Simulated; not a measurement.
Gap of a bare PbS wire along [100], square section, 8 atoms a period at several levels, all on one geometry.

Levels: PBE (plane waves to 420 eV, PAW); PBE with spin-orbit coupling run with an electronic-structure code; r2SCAN (plane waves to 500 eV, PAW); HSE06. Unmarked values and the geometry are of the first. Mesh 1×1×6. No spin polarisation. Periodic along z alone, with about 11 Å of vacuum beside it. An idealised model, cut from the bulk lattice. It keeps the symmetry and period of its start, so it need not be a minimum against all distortions. Values not marked SOC lack spin–orbit coupling. The relaxed wire is still a square rod with Pb and S alternating as in rock salt. HSE06 ran on a 1×1×3 mesh and at PBE's edge points.

| level | gap (eV) |
|---|---|
| PBE | 2.07 |
| PBE+SOC | 1.68 |
| r2SCAN | [?] |
| HSE06 | 2.76 |

Problem. What belongs in the gaps?

Solution. 
- r2SCAN, gap (eV): 2.47
